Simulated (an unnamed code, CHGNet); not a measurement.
## Al₄C₃ (R-3m, No. 166): properties by level of theory

| level (code) | lattice constant a (Å) | lattice parameter c (Å) |
|---|---|---|
| CHGNet-r²SCAN | 3.324 | 25.201 |
| r²SCAN+rVV10 (unnamed code) | 3.334 | 24.924 |
| HSE06 (unnamed code) | 3.332 | 24.933 |
| Hartree–Fock (unnamed code) | 3.343 | 25.043 |

The unnamed code's density-functional and Hartree–Fock values are scalar-relativistic unless marked +SOC, with PAW data made under PBE.

The unnamed code is a quantum-chemistry and plane-wave program.
